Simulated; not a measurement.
Band structure of CoGa (P1, 2 atoms in the cell).

```
CELL_PARAMETERS angstrom
      2.88000     0.00000     0.00000
      0.00000     2.88000     0.00000
      0.00000     0.00000     2.88000
ATOMIC_POSITIONS crystal
  Ga 0.49682 0.53231 0.48832
  Co 0.00318 0.96769 0.01168
```

Computed with PBE, PAW files (plane waves).

Settings: kpoints.mp_grid.grid = 9 9 9; hamiltonian.xc = pbe; hamiltonian.pseudopotentials = {kind: paw} (the program's default PAW files); scf.occupations.method = gaussian; scf.occupations.width = 0.0073 Ry; kpoints.band_path.npoints = 8.

The starting cell has typed, rounded lattice constants, without a prior relaxation at this level. Its atoms were displaced at random from the sites of space group no. 221. Spin polarisation is off.

Levels in eV from the Fermi level, bands 12 to 18:
| point | 12 | 13 | 14 | 15 | 16 | 17 | 18 |
|---|---|---|---|---|---|---|---|
| Γ | -2.57 | -0.76 | -0.74 | -0.73 | 5.22 | 5.25 | 5.45 |
| X | -2.33 | -1.74 | -1.72 | -0.74 | 0.15 | 10.39 | 10.47 |
| M | -3.14 | -2.28 | -1.26 | -1.20 | -0.23 | 2.26 | 3.12 |
| R | -4.06 | -0.21 | -0.19 | 0.69 | 3.42 | 3.45 | 3.87 |

Bands cross the Fermi level along this path, so the cell is metallic at this level.

Keys are those of the program.
